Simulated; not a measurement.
Consider a (111) superlattice of 4 double layers of BeSe and 5 of ZnS (both in the zinc blende type), in-plane lattice that of BeSe; the cell holds Be4Se4Zn5S5. Offsets are the edge of ZnS less that of BeSe. The two interfaces are unlike (Se–Zn bonds at one, S–Be bonds at the other) and the layers carry fields, so the offset differs between them; the one value given stands for the pair, and a small one doesn't settle which edge is higher at each interface.

Levels used, each named beside its values: PBE (plane waves to 420 eV, PAW); HSE06 (plane waves to 420 eV, PAW). Geometries and values that name no level are of the first. Spin–orbit coupling is left out; PBE gaps are too small against experiment. Its k-point mesh 9×9×1, Fermi–Dirac width 0.01 eV. HSE06 ran on meshes of its own (6×6×2); its edges and gaps are taken over the mesh and over extra points off it, mostly where PBE has its edges.

Problem. Predict its period, gap and band alignment.

Solution. 
| Item | Value |
|---|---|
| period | 28.21 Å |
| in-plane lattice vector | 3.661 Å |
| strain of bulk ZnS held on this lattice, in plane and along the normal | -4.88 %, then +3.11 % |
| PBE gap of the superlattice over the mesh and listed points off it | 1.57 eV |
| slope of the mean potential energy in BeSe | +1.8 MV/cm × e |
| slope of the mean potential energy in ZnS | -0.7 MV/cm × e |
| valence offset, ZnS less BeSe (PBE) | +0.02 eV |
| valence offset, ZnS less BeSe (HSE06 edges on the PBE line-up) | -0.14 eV |
| conduction offset, ZnS less BeSe (HSE06 edges on the PBE line-up) | -0.47 eV |
